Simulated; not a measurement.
A 65-atom cell of P interstitial in zinc-blende BP, charge +1, off equilibrium (a step of a relaxation). Level of theory: PBE, PAW (plane waves to 420 eV). 2×2×2 shifted k-points, no spin polarisation. The relaxation began from the geometry relaxed at the charge before, with small random moves. Other starts of this defect can end lower.

```
65
Lattice="9.097 0.000 0.000 0.000 0.000 -9.097 0.000 9.097 0.000" Properties=species:S:1:pos:R:3 pbc="T T T"
B      0.012     0.028     0.011
B      0.014     2.272    -2.244
B      2.124     2.438     0.252
B      2.116    -0.134    -2.484
P      1.120     3.431    -1.121
P      1.089     1.154    -3.462
P      3.684     0.687    -1.993
P      3.405     3.438    -3.418
B     -0.004     4.571     0.017
B     -0.001     6.820    -2.263
B      2.287     6.843     0.004
B      2.298     4.530    -2.257
P      1.131     7.965    -1.132
P      1.146     5.671    -3.395
P      3.412     5.688    -1.119
P      3.391     7.860    -3.512
B     -0.006     0.002    -4.558
B     -0.006     2.287    -6.776
B      2.280     2.282    -4.557
B      2.271     0.002    -6.791
P      1.135     3.435    -5.663
P      1.089     1.128    -7.872
P      3.425     1.154    -5.670
P      3.394     3.523    -7.836
B     -0.002     4.558    -4.528
B     -0.013     6.831    -6.822
B      2.256     6.767    -4.585
B      2.247     4.630    -6.748
P      1.127     7.947    -5.679
P      1.135     5.716    -7.950
P      3.434     5.696    -5.669
P      3.411     7.960    -7.913
B      4.660    -0.069     0.212
B      4.695     2.340    -2.448
B      6.843     2.283     0.035
B      6.844     0.040    -2.291
P      5.684     3.410    -1.105
P      5.787     1.160    -3.495
P      7.977     1.153    -1.125
P      7.982     3.418    -3.382
B      4.548     4.572     0.024
B      4.538     6.830    -2.270
B      6.831     6.849    -0.003
B      6.836     4.548    -2.233
P      5.670     7.988    -1.137
P      5.699     5.699    -3.385
P      7.953     5.695    -1.130
P      7.969     7.960    -3.403
B      4.565     0.003    -4.570
B      4.571     2.294    -6.778
B      6.899     2.309    -4.584
B      6.902    -0.003    -6.757
P      5.727     3.441    -5.658
P      5.799     1.136    -7.835
P      8.000     1.149    -5.662
P      7.969     3.434    -7.946
B      4.570     4.571    -4.537
B      4.553     6.832    -6.808
B      6.825     6.826    -4.529
B      6.828     4.559    -6.812
P      5.710     7.963    -5.680
P      5.684     5.701    -7.959
P      7.962     5.694    -5.672
P      7.973     7.971    -7.958
P      3.680     1.614    -0.238
```

Question: Which atoms (counted from 1) feel the largest forces, and how much energy is released by the end of this relaxation?

Answer: 
| atom | Fx | Fy | Fz | size (eV/Å) |
|---|---|---|---|---|
| B33 | 0.49 | 0.68 | -0.18 | 0.86 |
| B3 | -0.59 | -0.08 | -0.29 | 0.66 |
| P32 | -0.45 | -0.26 | 0.12 | 0.53 |
Relaxation lowers the energy by 0.30 eV.
